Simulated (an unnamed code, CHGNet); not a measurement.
## Equilibrium volume per atom of SiS2 (Ibam, No. 72) at several levels of theory

### Question
Put these levels in order of the equilibrium volume per atom that they give for SiS2 (Ibam, No. 72), smallest first: CHGNet-r²SCAN (CHGNet), LDA (unnamed code), PBEsol-D3(BJ) (unnamed code), r²SCAN+rVV10 (unnamed code).

### Answer
PBEsol-D3(BJ) (22.06 Å³/atom), LDA (22.82 Å³/atom), r²SCAN+rVV10 (24.32 Å³/atom), CHGNet-r²SCAN (26.11 Å³/atom)

All volumes are for a static lattice.  Cutoffs differ between the levels. The unnamed code's density-functional and Hartree–Fock values are scalar-relativistic unless marked +SOC, with PAW data made under PBE.

Machine-learned potentials (CHGNet-r²SCAN) are trained on DFT data, which may include these solids.
